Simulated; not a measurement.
(CdSe)4/(MgTe)4 wurtzite (10-10) superlattice on MgTe (MgTe held in this type, which need not be the stable form), space group Pmc2_1.

```yaml
crystal:
  lattice:
    - [4.60869, 0.00000, 0.00000]
    - [0.00000, 7.49961, 0.00000]
    - [0.00000, 0.00000, 30.35586]
  atoms:
    - { symbol: Cd, position: [0.00000, 0.01399, 0.00197] }
    - { symbol: Se, position: [0.00000, 0.38040, 0.00318] }
    - { symbol: Cd, position: [0.50000, 0.51336, 0.04037] }
    - { symbol: Se, position: [0.50000, 0.88134, 0.03844] }
    - { symbol: Cd, position: [0.50000, 0.01326, 0.12083] }
    - { symbol: Se, position: [0.50000, 0.38172, 0.12295] }
    - { symbol: Cd, position: [0.00000, 0.51321, 0.15965] }
    - { symbol: Se, position: [0.00000, 0.88172, 0.15727] }
    - { symbol: Cd, position: [0.00000, 0.01321, 0.23981] }
    - { symbol: Se, position: [0.00000, 0.38172, 0.24220] }
    - { symbol: Cd, position: [0.50000, 0.51326, 0.27863] }
    - { symbol: Se, position: [0.50000, 0.88172, 0.27652] }
    - { symbol: Cd, position: [0.50000, 0.01336, 0.35910] }
    - { symbol: Se, position: [0.50000, 0.38134, 0.36103] }
    - { symbol: Cd, position: [0.00000, 0.51399, 0.39749] }
    - { symbol: Se, position: [0.00000, 0.88040, 0.39628] }
    - { symbol: Mg, position: [0.00000, 0.98589, 0.47795] }
    - { symbol: Te, position: [0.00000, 0.36397, 0.48395] }
    - { symbol: Mg, position: [0.50000, 0.49246, 0.52633] }
    - { symbol: Te, position: [0.50000, 0.86802, 0.52306] }
    - { symbol: Mg, position: [0.50000, 0.99134, 0.61089] }
    - { symbol: Te, position: [0.50000, 0.36743, 0.61364] }
    - { symbol: Mg, position: [0.00000, 0.49189, 0.65709] }
    - { symbol: Te, position: [0.00000, 0.86799, 0.65478] }
    - { symbol: Mg, position: [0.00000, 0.99189, 0.74237] }
    - { symbol: Te, position: [0.00000, 0.36799, 0.74469] }
    - { symbol: Mg, position: [0.50000, 0.49134, 0.78857] }
    - { symbol: Te, position: [0.50000, 0.86743, 0.78583] }
    - { symbol: Mg, position: [0.50000, 0.99246, 0.87314] }
    - { symbol: Te, position: [0.50000, 0.36802, 0.87641] }
    - { symbol: Mg, position: [0.00000, 0.48589, 0.92152] }
    - { symbol: Te, position: [0.00000, 0.86397, 0.91551] }
```

Level of theory: PBE (plane waves to 420 eV, PAW). Scalar-relativistic, without spin–orbit coupling; with elements this heavy it can move edges by tenths of an eV. Its k-point mesh 5×3×1, Fermi–Dirac width 0.01 eV.

Q: List the levels next to the gap at Γ of this cell's own (folded) zone, from the top of the valence band (the table ends after a fixed count of bands, which can cut a degenerate set).

A: 
| band | E − E_v (eV) |
|---|---|
| v4 | -0.167 |
| v3 | -0.128 |
| v2 | -0.091 |
| v1 | 0.000 |
| c1 | 0.793 |
| c2 | 1.563 |
| c3 | 2.036 |
| c4 | 2.339 |
